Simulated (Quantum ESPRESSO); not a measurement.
Density of states of Li3N (P6/mmm, 4 atoms in the cell).

```
CELL_PARAMETERS angstrom
      3.62381     0.00000     0.00000
     -1.81190     3.13831     0.00000
      0.00000     0.00000     3.86967
ATOMIC_POSITIONS crystal
  Li 0.00000 0.00000 0.50000
  Li 0.33333 0.66667 0.00000
  Li 0.66667 0.33333 0.00000
  N  0.00000 0.00000 0.00000
```

Method: PBE, GBRV 1.5 ultrasoft (PBE) pseudopotentials (plane waves; Quantum ESPRESSO 7.5).

SCF settings: ecutwfc = 40 Ry; ecutrho = 200 Ry; occupations = smearing; smearing = gaussian; degauss = 0.00147 Ry; potentials = {Li: li_pbe_v1.4.uspp.F.UPF, N: n_pbe_v1.2.uspp.F.UPF}; K_POINTS = automatic 9 9 7 0 0 0; conv_thr = 1e-10 Ry; mixing_beta = 0.4. Keys of the DOS step: nscf.calculation = nscf; nscf.verbosity = high; nscf.occupations = tetrahedra; nscf.nbnd = 15; nscf.startingwfc = random; nscf.diago_thr_init = 1e-06; nscf.diagonalization = cg; nscf.K_POINTS = automatic 14 14 11 0 0 0; projwfc.x.filpdos = pdos; projwfc.x.DeltaE = 0.05 eV; projwfc.x.ngauss = 0; projwfc.x.degauss = 0.01 Ry.

The starting cell comes from a database of computed structures (which also holds hypothetical and non-ambient phases and stackings), without a prior relaxation at this level. Its lattice was rescaled by a random factor within 2.5 % of one.

Total DOS (both spins), as means of the tabulated values in each energy bin; the zero is the program's Fermi level or highest filled level, and the curve is cut to this window:

```
E (eV) | states/eV/cell
    -7.75 |  0.00
    -7.25 |  0.00
    -6.75 |  0.00
    -6.25 |  0.00
    -5.75 |  0.00
    -5.25 |  0.00
    -4.75 |  0.00
    -4.25 |  0.00
    -3.75 |  0.03
    -3.25 | #### 0.52
    -2.75 | ################ 2.32
    -2.25 | ################ 2.34
    -1.75 | ############################## 4.49
    -1.25 | ########### 1.57
    -0.75 | # 0.18
    -0.25 |  0.00
     0.25 |  0.06
     0.75 | ## 0.32
     1.25 | #### 0.64
     1.75 | ######## 1.18
     2.25 | ####### 1.04
     2.75 | #### 0.54
```

The gap on the k-mesh of the DOS step (14 14 11) is 1.08 eV.
